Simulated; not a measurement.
Start of a relaxation of GaAs/GaAs0.5P0.5 zinc blende (001) superlattice on GaAs (the alloy is one fixed pattern in a 16-atom cell, repeated, and so ordered):

```xyz
96
Lattice="8.1283 0.0000 0.0000 0.0000 8.1283 0.0000 0.0000 0.0000 33.8394" Properties=species:S:1:pos:R:3 pbc="T T T"
Ga     0.0000     0.0000     0.0000
Ga     0.0000     4.0642     0.0000
Ga     4.0642     0.0000     0.0000
Ga     4.0642     4.0642     0.0000
As     2.0321     0.0000     1.4354
As     2.0321     4.0642     1.4354
As     6.0963     0.0000     1.4354
As     6.0963     4.0642     1.4354
Ga     2.0321     2.0321     2.8709
Ga     2.0321     6.0963     2.8709
Ga     6.0963     2.0321     2.8709
Ga     6.0963     6.0963     2.8709
As     0.0000     2.0321     4.3063
As     0.0000     6.0963     4.3063
As     4.0642     2.0321     4.3063
As     4.0642     6.0963     4.3063
Ga     0.0000     0.0000     5.7418
Ga     0.0000     4.0642     5.7418
Ga     4.0642     0.0000     5.7418
Ga     4.0642     4.0642     5.7418
As     2.0321     0.0000     7.1772
As     2.0321     4.0642     7.1772
As     6.0963     0.0000     7.1772
As     6.0963     4.0642     7.1772
Ga     2.0321     2.0321     8.6126
Ga     2.0321     6.0963     8.6126
Ga     6.0963     2.0321     8.6126
Ga     6.0963     6.0963     8.6126
As     0.0000     2.0321    10.0481
As     0.0000     6.0963    10.0481
As     4.0642     2.0321    10.0481
As     4.0642     6.0963    10.0481
Ga     0.0000     0.0000    11.4835
Ga     0.0000     4.0642    11.4835
Ga     4.0642     0.0000    11.4835
Ga     4.0642     4.0642    11.4835
As     2.0321     0.0000    12.9190
As     2.0321     4.0642    12.9190
As     6.0963     0.0000    12.9190
As     6.0963     4.0642    12.9190
Ga     2.0321     2.0321    14.3544
Ga     2.0321     6.0963    14.3544
Ga     6.0963     2.0321    14.3544
Ga     6.0963     6.0963    14.3544
As     0.0000     2.0321    15.7898
As     0.0000     6.0963    15.7898
As     4.0642     2.0321    15.7898
As     4.0642     6.0963    15.7898
Ga     0.0000     0.0000    17.2253
Ga     0.0000     4.0642    17.2253
Ga     4.0642     0.0000    17.2253
Ga     4.0642     4.0642    17.2253
As     2.0321     0.0000    18.6098
As     2.0321     4.0642    18.6098
P      6.0963     0.0000    18.6098
As     6.0963     4.0642    18.6098
Ga     2.0321     2.0321    19.9943
Ga     2.0321     6.0963    19.9943
Ga     6.0963     2.0321    19.9943
Ga     6.0963     6.0963    19.9943
As     0.0000     2.0321    21.3788
P      0.0000     6.0963    21.3788
P      4.0642     2.0321    21.3788
P      4.0642     6.0963    21.3788
Ga     0.0000     0.0000    22.7633
Ga     0.0000     4.0642    22.7633
Ga     4.0642     0.0000    22.7633
Ga     4.0642     4.0642    22.7633
As     2.0321     0.0000    24.1478
As     2.0321     4.0642    24.1478
P      6.0963     0.0000    24.1478
As     6.0963     4.0642    24.1478
Ga     2.0321     2.0321    25.5324
Ga     2.0321     6.0963    25.5324
Ga     6.0963     2.0321    25.5324
Ga     6.0963     6.0963    25.5324
As     0.0000     2.0321    26.9169
P      0.0000     6.0963    26.9169
P      4.0642     2.0321    26.9169
P      4.0642     6.0963    26.9169
Ga     0.0000     0.0000    28.3014
Ga     0.0000     4.0642    28.3014
Ga     4.0642     0.0000    28.3014
Ga     4.0642     4.0642    28.3014
As     2.0321     0.0000    29.6859
As     2.0321     4.0642    29.6859
P      6.0963     0.0000    29.6859
As     6.0963     4.0642    29.6859
Ga     2.0321     2.0321    31.0704
Ga     2.0321     6.0963    31.0704
Ga     6.0963     2.0321    31.0704
Ga     6.0963     6.0963    31.0704
As     0.0000     2.0321    32.4549
P      0.0000     6.0963    32.4549
P      4.0642     2.0321    32.4549
P      4.0642     6.0963    32.4549
```

Method: PBE (plane waves to 420 eV, PAW). No spin–orbit coupling. Its k-point mesh 4×4×1, Fermi–Dirac width 0.01 eV.

Held fixed: cell quantities a, b, angles; free forces relaxed under 0.025 eV/Å.

What does it relax into, and how much energy is released?

The energy falls by 0.487 eV, and the end has space group P1.

```xyz
96
Lattice="8.1283 0.0000 0.0000 0.0000 8.1283 0.0000 0.0000 0.0000 33.7725" Properties=species:S:1:pos:R:3 pbc="T T T"
Ga     0.0022    -0.0509    -0.0021
Ga    -0.0131     4.1167    -0.0177
Ga     4.0626     0.0013    -0.0339
Ga     4.0777     4.0626    -0.0490
As     2.0402    -0.0081     1.4139
As     2.0398     4.0720     1.3906
As     6.0888    -0.0078     1.4125
As     6.0887     4.0724     1.4139
Ga     2.0297     2.0374     2.8291
Ga     2.0462     6.0906     2.8452
Ga     6.0989     2.0312     2.8364
Ga     6.0824     6.0974     2.8527
As     0.0017     2.0336     4.2717
As     0.0017     6.0947     4.2696
As     4.0628     2.0336     4.2691
As     4.0626     6.0947     4.2940
Ga     0.0013    -0.0013     5.7067
Ga     0.0002     4.0654     5.7084
Ga     4.0630     0.0060     5.7140
Ga     4.0641     4.0581     5.7159
As     2.0305     0.0016     7.1464
As     2.0306     4.0626     7.1465
As     6.0978     0.0016     7.1466
As     6.0979     4.0625     7.1464
Ga     2.0308     2.0321     8.5818
Ga     2.0321     6.0962     8.5798
Ga     6.0976     2.0335     8.5838
Ga     6.0962     6.0948     8.5818
As     0.0016     2.0338    10.0171
As     0.0015     6.0946    10.0169
As     4.0626     2.0337    10.0172
As     4.0626     6.0945    10.0171
Ga    -0.0013     0.0013    11.4475
Ga     0.0058     4.0629    11.4553
Ga     4.0653     0.0000    11.4495
Ga     4.0582     4.0641    11.4572
As     2.0304     0.0015    12.8809
As     2.0304     4.0627    12.9057
As     6.0978     0.0015    12.8830
As     6.0977     4.0625    12.8809
Ga     2.0329     2.0179    14.3344
Ga     2.0262     6.1104    14.3273
Ga     6.0948     2.0343    14.3185
Ga     6.1021     6.0939    14.3111
As    -0.0085     2.0235    15.7618
As    -0.0082     6.1043    15.7641
As     4.0718     2.0238    15.7636
As     4.0722     6.1049    15.7397
Ga    -0.0531     0.0021    17.2165
Ga     0.0023     4.0616    17.1833
Ga     4.1151    -0.0137    17.2009
Ga     4.0617     4.0778    17.1670
As     2.0390    -0.0072    18.5880
As     2.0400     4.0719    18.6150
P      6.0872    -0.0080    18.5954
As     6.0884     4.0707    18.5931
Ga     2.0853     2.0152    20.0155
Ga     2.0302     6.1144    20.0460
Ga     6.0478     1.9853    19.9620
Ga     6.0965     6.1411    19.9931
As    -0.0146     2.0175    21.3617
P     -0.0171     6.1153    21.3630
P      4.0831     2.0150    21.3651
P      4.0800     6.1126    21.3427
Ga    -0.0512    -0.0446    22.7621
Ga    -0.0109     4.1137    22.7137
Ga     4.1114    -0.0168    22.7110
Ga     4.0770     4.0796    22.6626
As     2.0462    -0.0156    24.1135
As     2.0488     4.0810    24.1169
P      6.0785    -0.0178    24.1165
As     6.0807     4.0784    24.1194
Ga     2.0834     2.0207    25.5216
Ga     2.0425     6.1095    25.5684
Ga     6.0491     1.9810    25.4729
Ga     6.0838     6.1434    25.5197
As    -0.0151     2.0171    26.8748
P     -0.0176     6.1151    26.8744
P      4.0830     2.0147    26.8751
P      4.0804     6.1124    26.8749
Ga    -0.0494    -0.0472    28.2793
Ga    -0.0164     4.1156    28.2253
Ga     4.1091    -0.0124    28.2328
Ga     4.0820     4.0743    28.1785
As     2.0460    -0.0157    29.6361
As     2.0487     4.0808    29.6160
P      6.0782    -0.0178    29.6383
As     6.0805     4.0778    29.6418
Ga     2.0799     2.0339    31.0272
Ga     2.0478     6.0957    31.0784
Ga     6.0510     1.9804    30.9963
Ga     6.0795     6.1433    31.0466
As    -0.0065     2.0250    32.3894
P     -0.0074     6.1049    32.3847
P      4.0728     2.0237    32.3866
P      4.0714     6.1041    32.4074
```
